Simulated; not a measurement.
Consider ZnInGaO4 (space group R3m, No. 160; a = 3.315 Å, c = 25.754 Å (hexagonal axes)).

The change: every O is replaced by S; the structure is relaxed again.

Levels (PAW, earlier PAW set): PBEsol (420 eV, without spin-orbit coupling); r2SCAN (500 eV, spin-orbit coupling left out); PBEsol+SOC (420 eV, spin-orbit coupling included).

One geometry, relaxed with PBEsol, under each level:

```csv
level,band gap,pressure
PBEsol,zero,0.0 GPa
r2SCAN,?,?
PBEsol+SOC,zero,0.0 GPa
```

Q: Give the withheld r2SCAN results.

A: 
- r2SCAN, band gap: 0.25 eV
- r2SCAN, pressure: 1.1 GPa

Single points use the geometry relaxed with PBEsol. Their cutoffs differ, which shifts pressures a little. Differences between runs with and without spin-orbit coupling are approximate. Stability against distortions was not tested. As relaxed here, ZnInGaS4 is a hypothetical phase, not in the database extracts checked. The runs without spin-orbit coupling are not spin-polarised. ZnInGaS4 changed shape or symmetry markedly on relaxing and may have left the parent's structure type. The zero or small gap of ZnInGaS4 can change with the level of theory.
